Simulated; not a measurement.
A structure of Cu 3C slid on a slip plane off equilibrium:

```
CELL_PARAMETERS angstrom
      2.56621     0.00000     0.00000
     -1.28311     2.22241     0.00000
      0.00000     0.74080    18.85774
ATOMIC_POSITIONS crystal
  Cu 0.00000 0.00000 0.00000
  Cu 0.31481 0.62963 0.11111
  Cu 0.62963 0.25926 0.22222
  Cu 0.94444 0.88889 0.33333
  Cu 0.25926 0.51852 0.44444
  Cu 0.57407 0.14815 0.55556
  Cu 0.88889 0.77778 0.66667
  Cu 0.20370 0.40741 0.77778
  Cu 0.51852 0.03704 0.88889
```

Level of theory: PBE (plane waves to 420 eV, PAW). Scalar-relativistic, without spin–orbit coupling. Its k-point mesh 21×21×3, Fermi–Dirac width 0.05 eV.

### Question
What forces act on the atoms (eV/Å, in the order given)?

### Answer
| atom | Fx | Fy | Fz |
|---|---|---|---|
| Cu1 | 0.000 | -0.021 | 0.238 |
| Cu2 | 0.000 | 0.006 | 0.015 |
| Cu3 | 0.000 | 0.000 | 0.002 |
| Cu4 | 0.000 | -0.001 | 0.000 |
| Cu5 | 0.000 | 0.000 | 0.000 |
| Cu6 | 0.000 | 0.001 | 0.000 |
| Cu7 | 0.000 | 0.000 | -0.002 |
| Cu8 | 0.000 | -0.006 | -0.015 |
| Cu9 | 0.000 | 0.021 | -0.238 |
